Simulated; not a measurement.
Structures of equal composition on the (111) surface of silicon (Si plane on top): (√3x√3)R30° Sb adatom at H3; (√3x√3)R30° Sb adatom at T4. The slabs share one bottom face, and each structure is named by its start. These are constructed structures in small cells; real faces may alloy, dewet or reconstruct in larger ones, and not all known structures of the face are among them. Slabs of about 13 Å, Fermi-Dirac smearing of 0.025 eV. Bottom of the slabs: H caps. Relaxed from the named starts with such symmetry as they have, on meshes of like density; energies extrapolated to zero smearing; spin only where a row says so; no spin-orbit coupling, no U. Brackets mark spin-polarised runs, whose order is one that fits the cell. Where a second, spin-polarised start was run, the lower counts.

These are r2SCAN, at the PBE geometry (plane waves to 500 eV, PAW) values and carry that method's errors.

Task: Rank these by energy per 1x1 cell (lowest first), as r2SCAN, at the PBE geometry gives it.

Result: (√3x√3)R30° Sb adatom at T4 (0.000 eV), (√3x√3)R30° Sb adatom at H3 (0.194 eV)
